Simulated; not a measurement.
**BaS: pressure 7.5 GPa**

Consider BaS in the rock salt structure (space group Fm-3m, No. 225; a = 6.331 Å).

Perturbation: cell and atoms relaxed at a pressure of 7.5 GPa.

The values are results of DFT with PBEsol, PAW potentials and a 420 eV plane-wave cutoff, no SOC, not measurements. Settings: 9×9×9 k-points, 0.05 eV Fermi–Dirac smearing.

The volume per atom drops by 3.66 Å³, from 31.73 Å³ to 28.07 Å³ and the density grows by 0.58 g/cm³ to 5.01 g/cm³. The lattice parameter a falls by 0.253 Å, from 6.331 Å to 6.078 Å and the band gap decreases by 0.28 eV, from 2.04 eV to 1.76 eV. The gap character goes from indirect, Γ → X to direct at X and the width of the top valence band grows by 0.27 eV, from 1.08 eV to 1.35 eV. The electron mass becomes 1.3 mₑ along k, 0.29 mₑ across (at X) (base: 1.3 mₑ along k, 0.32 mₑ across (at X)) and the hole mass (degenerate bands, across k along a cube axis) comes out as 0.26, 0.86 mₑ (at X).

Final structure:

```yaml
crystal:
  lattice:
    - [0.00000, 3.03915, 3.03915]
    - [3.03915, 0.00000, 3.03915]
    - [3.03915, 3.03915, 0.00000]
  atoms:
    - { symbol: Ba, position: [0.00000, 0.00000, 0.00000] }
    - { symbol: S, position: [0.50000, 0.50000, 0.50000] }
```

Load acts through the strain it causes; cell and atoms are relaxed under it. Effective masses come from finite differences of ±0.01 Å⁻¹. Along k means along the line from Γ to the band edge. Whether these cells are dynamically stable was not tested. Competing high-pressure phases were not computed.
